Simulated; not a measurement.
Consider B in an α-gallium-type structure (space group Cmce, No. 64), relaxed at zero pressure. This is not boron's ordinary form, which is built of icosahedra.

```
CELL_PARAMETERS angstrom
      1.46268    -2.65317     0.00000
      1.46268     2.65317     0.00000
      0.00000     0.00000     3.24895
ATOMIC_POSITIONS crystal
  B  0.34382 0.65618 0.58998
  B  0.65618 0.34382 0.41002
  B  0.84382 0.15618 0.91002
  B  0.15618 0.84382 0.08998
```

Cartesian axes are those of the cell as printed.

Computed with plane-wave PAW DFT at the PBEsol level (unnamed code 420 eV), no spin-orbit coupling.

Perturbation: an isotropic linear strain of −2.16 %, atoms relaxed at fixed cell.

Stress of the strained cell less that of the base (GPa, compression positive):
```
   20.0     0.0     0.0
    0.0    20.3     0.0
    0.0     0.0    19.2
```

Task: Which secant stiffness values (nonlinear terms included at this strain) does this give?

Result: With ΔP the mean of the diagonal (compression positive), B = −ΔP/(ΔV/V₀) with ΔV/V₀ = -0.0634: B (at held cell shape, above the free-shape value) ≈ 310 GPa.

As a check, the harmonic strain energy ½ V₀ σ:ε is 25 meV/atom; the computed energy rise is 24 meV/atom.

No symmetry-breaking start was tried, so stability is untested.
